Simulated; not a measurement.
Start from HgTe in the zinc blende structure (space group F-43m, No. 216).

```
HgTe
1.0
    0.00000     3.28639     3.28639
    3.28639     0.00000     3.28639
    3.28639     3.28639     0.00000
Hg Te
1 1
Direct
  0.00000   0.00000   0.00000
  0.25000   0.25000   0.25000
```

Cartesian axes are those of the cell as printed.

Level of theory: r2SCAN/PAW, no SOC.

Strains are applied to the cell and any free atomic positions relax.

One change was made to it. Results:

The energy hardly moves; the band gap stays zero; the pressure (mean of the normal stresses, compression positive) stays 0.0 GPa.

Question: What was done to the base?
A. tensor shear ε_xy = +1.71 %
B. tensor shear ε_xy = +1.43 %
C. tensor shear ε_xy = +2.00 %
D. tensor shear ε_xy = +0.57 %

Answer: D, tensor shear ε_xy = +0.57 %. For comparison, the energy relative to the base in the other runs: tensor shear ε_xy = +1.71 % gives +2.6 meV/atom; tensor shear ε_xy = +2.00 % gives +3.6 meV/atom; tensor shear ε_xy = +1.43 % gives +1.9 meV/atom.

Spin-orbit coupling, missing from the scalar runs, can matter with Hg and Te. Stability against distortions was not tested. All final runs are without spin polarisation. Gaps under 0.05 eV, about the width of the smearing, are given as zero. The zero gap of unstrained HgTe is a property of the material, a semimetal whose band edges meet at Γ by cubic symmetry; shear lifts this degeneracy.
